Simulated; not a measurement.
**PtSe2, response to strain**

The parent structure is PtSe2 in the CdI2 type structure (space group P-3m1, No. 164; a = 3.7385 Å, c = 4.6350 Å; layered; relaxed with 0.1 eV smearing). Axes: x lies along a and z along c of the hexagonal cell.

Strains are applied to the cell and any free atomic positions relax.

The values are results of PBEsol-D3(BJ) (PAW, no spin-orbit coupling), not measurements.

Notes on the quantities. energy relative to the base: free energy F.

```tsv
uniaxial strain ε_zz (%)	energy relative to the base (meV/atom)
0	0.0
0.5	0.1
1	0.5
1.5	1.1
2	?
2.5	3.0
3	4.3
```

Q: Fit ΔE = Aε² + Bε³ (ε in %) to the rows shown and predict the withheld row.

A: Least squares on the printed values gives A = 0.497 and B = -0.0066 meV/atom (largest residual 0.0 meV/atom); this predicts 1.9 meV/atom, and the run gives 2.0 meV/atom, in agreement.

Stability against distortions was not tested. The final runs are not spin-polarised.
